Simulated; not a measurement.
Free (100) slabs of silicon with both faces reconstructed into 2×1 dimer rows and one H on each surface atom (monohydride), in the program (plane waves, PAW), at the bulk's in-plane lattice; atoms relaxed with PBE, other levels single points on them (HSE06 on coarser meshes). Band gaps and levels are read on the runs' k-meshes; no spin-orbit coupling. At 2 planes no Si–Si bonds join neighbouring dimer rows, so that entry is an array of separate H-capped silicon ribbons, not a connected film. A dash marks a level that was not run or shows no clear gap.

```json
[
 {"atomic planes": "2", "thickness (Å)": "1.3", "PBE gap (eV)": "1.06", "valence edge under vacuum (eV)": "4.79", "conduction edge under vacuum (eV)": "3.73", "HSE06 gap (eV)": "?"},
 {"atomic planes": "16", "thickness (Å)": "20.2", "PBE gap (eV)": "0.82", "valence edge under vacuum (eV)": "4.79", "conduction edge under vacuum (eV)": "3.97", "HSE06 gap (eV)": "?"},
 {"atomic planes": "20", "thickness (Å)": "25.7", "PBE gap (eV)": "0.77", "valence edge under vacuum (eV)": "4.73", "conduction edge under vacuum (eV)": "3.96", "HSE06 gap (eV)": "–"},
 {"atomic planes": "24", "thickness (Å)": "31.1", "PBE gap (eV)": "0.72", "valence edge under vacuum (eV)": "4.70", "conduction edge under vacuum (eV)": "3.98", "HSE06 gap (eV)": "–"},
 {"atomic planes": "32", "thickness (Å)": "42.1", "PBE gap (eV)": "0.68", "valence edge under vacuum (eV)": "4.66", "conduction edge under vacuum (eV)": "3.98", "HSE06 gap (eV)": "–"}
]
```

Q: Fill in the missing entries.

A: 
- 2, HSE06 gap (eV): 1.79
- 16, HSE06 gap (eV): 1.42

The program is a first-principles code.
